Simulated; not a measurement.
**One Si atom replaced by Ge at boundaries of Si (diamond structure)**

Level of theory: PBE (plane waves to 420 eV, PAW).

One solute atom a bicrystal cell (high coverage), four sites within some 4 Å of a boundary against the site farthest from both (5 Å or so); the lowest of the four is given, negative where the solute is drawn in.

Each cell is one repeat long along the tilt axis, so reconstructions that double this repeat are shut out. The values hold for the one generated structure of each boundary; others may bind Ge differently.

Scalar-relativistic, no spin-orbit coupling.

| boundary | segregation energy (eV) |
|---|---|
| Σ3 (112) [1-10] symmetric tilt | -0.23 |
| Σ9 (221) [1-10] symmetric tilt | -0.046 |
| Σ3 (111) [1-10] symmetric tilt (twin orientation) | -0.013 |
| Σ13 (510) [001] symmetric tilt | (withheld) |
| Σ27 (115) [1-10] symmetric tilt | -0.020 |
| Σ11 (113) [1-10] symmetric tilt | (withheld) |
| Σ5 (310) [001] symmetric tilt | -0.027 |

Problem. Fill in the missing entries.

Solution. 
- Σ13 (510) [001] symmetric tilt, segregation energy (eV): -0.25
- Σ11 (113) [1-10] symmetric tilt, segregation energy (eV): -0.034
